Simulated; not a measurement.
A computed series for ZnSnO3: response to strain

The parent structure is ZnSnO$_{3}$ (space group R3c, No. 161).

```yaml
crystal:
  lattice:
    - [2.67093, 1.54206, 4.73645]
    - [-2.67093, 1.54206, 4.73645]
    - [0.00000, -3.08413, 4.73645]
  atoms:
    - { symbol: Zn, position: [0.29375, 0.29375, 0.29375] }
    - { symbol: Zn, position: [0.79375, 0.79375, 0.79375] }
    - { symbol: Sn, position: [0.01220, 0.01220, 0.01220] }
    - { symbol: Sn, position: [0.51220, 0.51220, 0.51220] }
    - { symbol: O, position: [0.72372, 0.11700, 0.40362] }
    - { symbol: O, position: [0.40362, 0.72372, 0.11700] }
    - { symbol: O, position: [0.11700, 0.40362, 0.72372] }
    - { symbol: O, position: [0.90362, 0.61700, 0.22372] }
    - { symbol: O, position: [0.22372, 0.90362, 0.61700] }
    - { symbol: O, position: [0.61700, 0.22372, 0.90362] }
```

Cartesian axes are those of the cell as printed.

Strains are applied to the cell and any free atomic positions relax; under biaxial strain the out-of-plane vector relaxes too; under stress the whole cell relaxes.

Level of theory: PBE, no SOC.

Notes on the quantities. energy relative to the base: free energy F.

| change | energy relative to the base | volume per atom | electron mass |
|---|---|---|---|
| base | 0 meV/atom | 11.70 Å³ | – |
| biaxial strain −1.06 %, plane normal [001], relaxed out of plane | +2.7 meV/atom | 11.57 Å³ | – |
| isotropic strain −2.55 % | +39 meV/atom | 10.83 Å³ | 0.21 mₑ (at Γ) |
| isotropic strain +3.23 % | +50 meV/atom | 12.88 Å³ | 0.10 mₑ along c, 0.12 mₑ across (at Γ) |
| uniaxial strain ε_yy = −2.87 % | +9.1 meV/atom | 11.37 Å³ | 0.19 mₑ along x, 0.19 mₑ along y, 0.19 mₑ along z (at Γ) |
| uniaxial strain ε_zz = +0.62 % | +0.3 meV/atom | 11.78 Å³ | 0.17 mₑ along z, 0.18 mₑ across (at Γ) |
| uniaxial stress, 3 GPa tension along z | +1.8 meV/atom | 11.80 Å³ | 0.17 mₑ along x, 0.17 mₑ along y, 0.17 mₑ along z (at Γ) |

The levels and masses belong to the bands next to the band gap. Masses are band curvatures over ±0.01 Å⁻¹ around the edge. Stability under load was not tested beyond the relaxation.
